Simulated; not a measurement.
# GaS, point defects

Take a 16-atom supercell of GaS in the beta-GaS type structure (space group P6_3/mmc, No. 194; layered, stacked along the Cartesian z axis) at its relaxed geometry as the base.

```
CELL_PARAMETERS angstrom
      5.38595    -3.10958     0.00000
      1.79532     3.10958     0.00000
      0.00000     0.00000    15.44873
ATOMIC_POSITIONS crystal
  Ga 0.83333 0.50000 0.17077
  Ga 0.33333 0.00000 0.17077
  Ga 0.16667 0.50000 0.67077
  Ga 0.66667 0.00000 0.67077
  Ga 0.16667 0.50000 0.82923
  Ga 0.66667 0.00000 0.82923
  Ga 0.83333 0.50000 0.32923
  Ga 0.33333 0.00000 0.32923
  S  0.83333 0.50000 0.60035
  S  0.33333 0.00000 0.60035
  S  0.16667 0.50000 0.10035
  S  0.66667 0.00000 0.10035
  S  0.16667 0.50000 0.39965
  S  0.66667 0.00000 0.39965
  S  0.83333 0.50000 0.89965
  S  0.33333 0.00000 0.89965
```

One neutral defect a cell, atoms relaxed at fixed cell.

The values are results of PBE-D3(BJ), no SOC, not measurements.

```csv
case,largest displacement of a host atom from its site in the perfect cell,pressure
perfect supercell,–,0.0 GPa
"P on a Ga site, symmetric start",1.45 Å,0.0 GPa
"Se on a S site, symmetric start",0.07 Å,0.7 GPa
S on a Ga site (antisite),(withheld),(withheld)
```

Q: What belongs in the blanks?

A: 
- S on a Ga site (antisite), largest displacement of a host atom from its site in the perfect cell: 1.10 Å
- S on a Ga site (antisite), pressure: 1.0 GPa

The GaS host is non-magnetic. The cell is small, so the values are those of an ordered compound at a high defect concentration; dilute-limit values will differ. The mesh was chosen for an insulator and is coarse for the gapless case. Defects with a symmetric start kept the site's symmetry and may sit on a saddle; the others started slightly shaken. Starting moments died away, wholly or in part, for P on a Ga site, Se on a S site and S on a Ga site (antisite); another magnetic solution may exist.
